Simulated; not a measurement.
BP with two functionals, x(Al) = 0.25, 8 atoms, I-42m

Take BP in the zinc blende structure (space group F-43m, No. 216; a = 4.548 Å) as the base.

(Cell as relaxed with PBE.)

Levels (PAW): PBE (420 eV, without spin-orbit coupling); r2SCAN (500 eV, scalar-relativistic without spin-orbit coupling).

Each level relaxes its own structure.

```tsv
base	PBE	r2SCAN
volume per atom	11.76 Å³	11.67 Å³
lattice parameter a	4.548 Å	4.537 Å
band gap	1.25 eV	1.41 eV
```

One thing is altered: Al replaces 25.0 % of the B, ordered in a cell of 8 atoms (starting symmetry I-42m) and fully relaxed.

| quantity | PBE | r2SCAN |
|---|---|---|
| volume per atom | 13.82 Å³ | ? |
| valence-band top at Γ (three highest levels, from the VBM) | 0.00, 0.00, -0.29 eV | ? |
| mixing energy | +196 meV/atom | ? |
| shift of the gap caused by the change | -0.33 eV | ? |
| band gap | 0.92 eV | ? |

Task: Given the PBE results, estimate those of r2SCAN.

Result: 
- volume per atom, r2SCAN: 13.72 Å³
- valence-band top at Γ (three highest levels, from the VBM), r2SCAN: 0.00, 0.00, -0.27 eV
- mixing energy, r2SCAN: +0.209 eV/atom
- shift of the gap caused by the change, r2SCAN: -0.27 eV
- band gap, r2SCAN: 1.14 eV

PBE's volume per atom lies 0.10 Å³ above r2SCAN's (0.7 %); PBE's mixing energy lies 13 meV/atom below r2SCAN's; PBE's shift of the gap caused by the change lies 0.06 eV below r2SCAN's; PBE's band gap lies 0.22 eV below r2SCAN's. Neither level is exact; r2SCAN is the comparison here, not a measurement.

These are small ordered cells, not random alloys; other orderings at the same x differ. No phonon test of stability was made.
